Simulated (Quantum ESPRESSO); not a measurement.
# Several settings converged on SrF₂ (I4mm, 3 atoms in the cell)

```
SrF2
1.0
    0.00000     2.88550     2.88550
    2.88550     0.00000     2.88550
    2.88550     2.88550     0.00000
Sr F
1 2
Direct
  0.00866   0.00866   0.99134
  0.25000   0.25000   0.25000
  0.75000   0.75000   0.75000
```

Base method: PBE, SSSP 1.1.2 efficiency (PBE) pseudopotentials (plane waves; Quantum ESPRESSO).

Base settings: ecutwfc = 40 Ry; ecutrho = 320 Ry; occupations = smearing; smearing = fd; degauss = 0.00147 Ry; potentials = {Sr: Sr_pbe_v1.uspp.F.UPF, F: f_pbe_v1.4.uspp.F.UPF}; K_POINTS = automatic 3 3 3 0 0 0; conv_thr = 1e-08 Ry.

The count of work is k-points × plane waves × bands × iterations; it is no time. 

**The cutoff for other potential files**

Level: DFT, PBE, plane waves, PSlibrary PAW (PBE) pseudopotentials.

In this ladder: pseudopotentials = {Sr: Sr.pbe-spn-kjpaw_psl.1.0.0.UPF, F: F.pbe-n-kjpaw_psl.1.0.0.UPF}. Moved along: ecutrho.

The second cell is the first with its lattice scaled by 0.98.

The mesh stays at the base's, so the ladder's end is converged at best in this setting alone.

Only quantities that move along the ladder and can be compared are tabulated; the gap is left out on so coarse a mesh.

| ecutwfc | free energy less the last step's (meV/atom) | energy of the compressed cell less the first (meV/atom) | pressure (GPa) | largest difference of a force vector from the last step's (eV/Å) | count of work / last |
|---|---|---|---|---|---|
| 25 Ry | 1885.72 | 104.27 | -75.32 | 0.050 | 0.098 |
| 30 Ry | 503.38 | 19.69 | -24.94 | 0.001 | 0.16 |
| 38 Ry | 51.72 | 34.96 | 0.28 | 0.001 | 0.20 |
| 47 Ry | 25.05 | 35.39 | 3.33 | 0.000 | 0.29 |
| 55 Ry | 18.87 | 35.19 | 2.90 | 0.000 | 0.35 |
| 66 Ry | 6.10 | 35.10 | 3.04 | 0.000 | 0.47 |
| 82 Ry | 1.74 | 35.21 | 3.36 | 0.000 | 0.65 |
| 110 Ry | 0.00 | 35.18 | 3.34 | 0.000 | 1.0 |

Coarsest ecutwfc that holds the pressure within 0.2 GPa of the last step, with all finer ones: 82 Ry; the step before is off by 0.30 GPa.

Coarsest ecutwfc that holds the energy of the compressed cell less the first within 1 meV/atom of the last step, with all finer ones: 38 Ry, at 0.20 of the last step's count of work; the step before is off by 15 meV/atom.

Coarsest ecutwfc that holds the forces within 0.005 eV/Å of the last step, with all finer ones: 30 Ry, at 0.16 of the last step's count of work; the step before is off by 0.050 eV/Å.

At the lowest cutoff the pressure lies 78.7 GPa under the last step's, the usual sign of Pulay stress in an incomplete plane-wave basis.

**The density cutoff**

The second cell is the first with its lattice scaled by 0.98.

The mesh stays at the base's, so the ladder's end is converged at best in this setting alone.

Only quantities that move along the ladder and can be compared are tabulated; the gap is left out on so coarse a mesh.

```csv
ecutrho,free energy less the last step's (meV/atom),energy of the compressed cell less the first (meV/atom),pressure (GPa),largest difference of a force vector from the last step's (eV/Å)
80 Ry,-51.94,37.04,4.60,0.009
120 Ry,-1.76,34.51,3.09,0.000
160 Ry,0.00,34.50,2.90,0.000
200 Ry,0.08,34.53,2.91,0.000
240 Ry,-0.05,34.53,2.91,0.000
320 Ry,-0.01,34.51,2.91,0.000
400 Ry,0.00,34.51,2.91,0.000
480 Ry,-0.02,34.52,2.91,0.000
640 Ry,0.00,34.51,2.90,0.000
```

Coarsest ecutrho that holds the forces within 0.005 eV/Å of the last step, with all finer ones: 120 Ry; the step before is off by 0.009 eV/Å.

Coarsest ecutrho that holds the free energy within 1 meV/atom of the last step, with all finer ones: 160 Ry; the step before is off by 1.8 meV/atom.

Coarsest ecutrho that holds the pressure within 0.05 GPa of the last step, with all finer ones: 160 Ry; the step before is off by 0.18 GPa.

The energy difference between the two cells stays within 1 meV/atom of the last step's from 120 Ry on, the total only from 160 Ry on: much of the error is common to both cells and cancels.

On the base run: the starting cell has typed, rounded lattice constants, without a prior relaxation at this level. Its lattice was rescaled by up to half a per cent. One atom was moved a little off its site on purpose.
